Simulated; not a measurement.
MgSe under load (space group P6_3mc), the program with PBEsol with spin-orbit coupling, rigid bands. Condition of this run: uniaxial stress zz = -1 GPa (compression positive) (the target of the relaxation). Band gap 2.39 eV, N_c = 2.09e18 cm⁻³ and N_v = 5.11e19 cm⁻³ at 300 K, conductivity masses along x (a = (4.19, 0.00, 0.00) Å; b = (-2.10, 3.63, 0.00) Å; c = (0.00, 0.00, 6.92) Å) of 0.201 mₑ (electrons) and 1.47 mₑ (holes). Take k_BT = 0.02585 eV.

### Question
What thermal injection velocity √(2k_BT/πm) limits a ballistic channel along the direction named?

### Answer
1.20e7 cm/s for electrons and 4.44e6 cm/s for holes, a ratio of √(m_h/m_e) = 2.70, for dilute carriers.

### Question
Find the intrinsic carrier density and the intrinsic Fermi level.

### Answer
n_i = √(N_c N_v) exp(−E_g/2k_BT) = 1.03e19 × exp(−46.22) = 8.7e-2 cm⁻³. The level lies (k_BT/2) ln(N_v/N_c) = 41 meV from mid-gap (positive towards the conduction band). Each 0.1 eV added to the gap lowers n_i by a factor of 6.9.

### Question
A film of it is 8 nm thick, with its normal along the direction named. Estimate the confinement energies in an infinite well.

### Answer
ħ²π²/(2m t²) = 0.376 eV·nm²/(m/mₑ × t²) gives 29.2 meV for electrons and 4.00 meV for holes, so the gap would widen to about 2.42 eV. Finite barriers and nonparabolic bands lower this, and with several valleys or bands the heaviest mass along the normal sets the lowest level, not this average.

Rigid bands with the computed gap; masses take one relaxation time for all states.
